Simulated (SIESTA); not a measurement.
A self-consistent single point of GaN (P6_3mc, 4 atoms in the cell) with SIESTA.

Method: SIESTA 5.4.2 with GGA PBEsol, numerical atomic orbitals DZP, PseudoDojo PBEsol standard norm-conserving potentials (rewritten from UPF to PSML).

```
CELL_PARAMETERS angstrom
      3.13759     0.00000     0.00000
     -1.56879     2.71723     0.00000
      0.00000     0.00000     5.10876
ATOMIC_POSITIONS crystal
  Ga 0.66667 0.33333 0.49908
  Ga 0.33333 0.66667 0.99908
  N  0.66667 0.33333 0.87592
  N  0.33333 0.66667 0.37592
```

Reference input (self-consistent single point, DFT, GGA PBE, numerical atomic orbitals DZP, PseudoDojo PBE standard norm-conserving potentials (rewritten from UPF to PSML)): XC.functional = GGA; XC.authors = PBE; potentials = PseudoDojo PBE standard; PAO.BasisSize = DZP; PAO.EnergyShift = 0.01 Ry; MeshCutoff = 400 Ry; kgrid.MonkhorstPack = 6 6 4; OccupationFunction = FD; ElectronicTemperature = 580.23 K; MaxSCFIterations = 150; SCF.Mixer.Method = Pulay; SCF.Mixer.Weight = 0.2. This run's input differs from it in these lines:

```diff
@@ -1,2 +1,2 @@
-# files in the folder: Ga.psml N.psml (PseudoDojo PBE standard)
+# files in the folder: Ga.psml N.psml (PseudoDojo PBEsol standard)
 SystemName  GaN
@@ -25,3 +25,3 @@
 XC.functional                GGA
-XC.authors                   PBE
+XC.authors                   PBEsol
 PAO.BasisSize                DZP
```

Output (repeated stretches shortened):

```
        iscf     Eharris(eV)        E_KS(eV)     FreeEng(eV)     dDmax    Ef(eV) dHmax(eV)
   scf:    1    -4697.692508    -4713.127042    -4713.127042  1.263414 -5.268613  7.512078
   scf:    2    -4719.550646    -4716.782823    -4716.782823  0.063809 -5.204765  3.255134
   scf:    3    -4718.086701    -4717.729196    -4717.729196  0.043947 -4.405313  1.009459
   scf:    4    -4717.773306    -4717.754268    -4717.754268  0.055080 -4.455464  0.047257
   scf:    5    -4717.754253    -4717.754339    -4717.754339  0.000774 -4.443794  0.015896
   scf:    6    -4717.754421    -4717.754393    -4717.754393  0.002586 -4.436298  0.000800
   scf:    7    -4717.754393    -4717.754393    -4717.754393  0.000076 -4.436117  0.000706
   scf:    8    -4717.754393    -4717.754393    -4717.754393  0.000064 -4.436219  0.000265
   scf:    9    -4717.754393    -4717.754393    -4717.754393  0.000010 -4.436187  0.000066
   scf:   10    -4717.754393    -4717.754393    -4717.754393  0.000006 -4.436179  0.000069
SCF Convergence by DM+H criterion
max |DM_out - DM_in|         :     0.0000057585
max |H_out - H_in|      (eV) :     0.0000693184
SCF cycle converged after 10 iterations

Using DM_out to compute the final energy and forces

siesta: E_KS(eV) =            -4717.7544

siesta: E_KS - E_eggbox =     -4717.7544

siesta: Atomic forces (eV/Ang):
     1   -0.000513    0.000296    0.020820
     2    0.000513   -0.000296    0.020820
     3   -0.000466    0.000268   -0.023027
     4    0.000466   -0.000269   -0.023027
   Tot    0.000000   -0.000000   -0.004416
   Max    0.023027
   Res    0.012678    sqrt( Sum f_i^2 / 3N )
   Max    0.023027    constrained

Stress tensor Voigt[x,y,z,yz,xz,xy] (kbar):     -118.05     -117.73     -122.98        0.00       -0.00        0.28
(Free)E + p*V (eV/cell)    -4714.5034
   [... lines left out ...]
siesta: FreeEng =     -4717.754393
siesta: Cell volume =         43.555021 Ang**3
siesta:         119.58668227        119.27349543  kBar
   [... lines left out ...]
              0.012   0.012   0.012   0.012   0.012
   4  5.797   1.683  -0.048   1.397   1.417   1.397  -0.032  -0.047  -0.032
              0.012   0.012   0.012   0.012   0.012

mulliken: Qtot =       36.000

Mulliken Atomic Populations:
Atom #   charge [q] valence [e]  Species
     1     0.797189   12.202811  Ga
     2     0.797189   12.202811  Ga
     3    -0.797189    5.797189  N
     4    -0.797189    5.797189  N
 Total    -0.000000
```

The run converged in 10 iterations. Against the reference run the pressure goes from 18.56 to 11.96 GPa, the largest force hardly changes (0.026 to 0.023 eV/Å) and the gap on the mesh goes from 2.306 to 2.264 eV.

The starting cell comes from a database of computed structures (which also holds hypothetical and non-ambient phases and stackings), without a prior relaxation at this level. Its lattice was rescaled by a random factor within 2.5 % of one. Values carry the incompleteness of an atom-centred basis. With a pressure of about 12 GPa the cell is away from its equilibrium volume at this level.

Cost on one core of a shared machine: roughly 60 s.
